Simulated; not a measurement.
Take BN in the zinc blende structure (space group F-43m, No. 216) as the base.

```yaml
crystal:
  lattice:
    - [0.00000, 1.81236, 1.81236]
    - [1.81236, 0.00000, 1.81236]
    - [1.81236, 1.81236, 0.00000]
  atoms:
    - { symbol: N, position: [0.75000, 0.75000, 0.75000] }
    - { symbol: B, position: [0.00000, 0.00000, 0.00000] }
```

Computed with PBE/PAW, scalar-relativistic without spin-orbit coupling.

Before the change:

| Property | Result |
|---|---|
| Smallest direct gap | 8.79 eV |
| Electron mass | 0.91 mₑ along k, 0.30 mₑ across (at X) |
| Hole mass | 0.50, 0.53, 0.53 mₑ (at Γ) |

It is then changed as follows: a hydrostatic pressure of 5 GPa.

Problem. How does this affect the smallest direct gap?

Solution. The smallest direct gap grows by 0.063 eV to 8.86 eV.

Problem. Estimate the effect on the electron mass.

Solution. The electron mass stays 0.91 mₑ along k, 0.30 mₑ across (at X).

Problem. Estimate the effect on the hole mass.

Solution. The hole mass (degenerate bands, along [100]) hardly changes, from 0.50, 0.53, 0.53 mₑ (at Γ) to 0.51, 0.53, 0.53 mₑ (at Γ).

Load acts through the strain it causes; cell and atoms are relaxed under it. Effective masses come from finite differences of ±0.01 Å⁻¹. Along k means along the line from Γ to the band edge. Stability against distortions was not tested. Competing high-pressure phases were not computed.
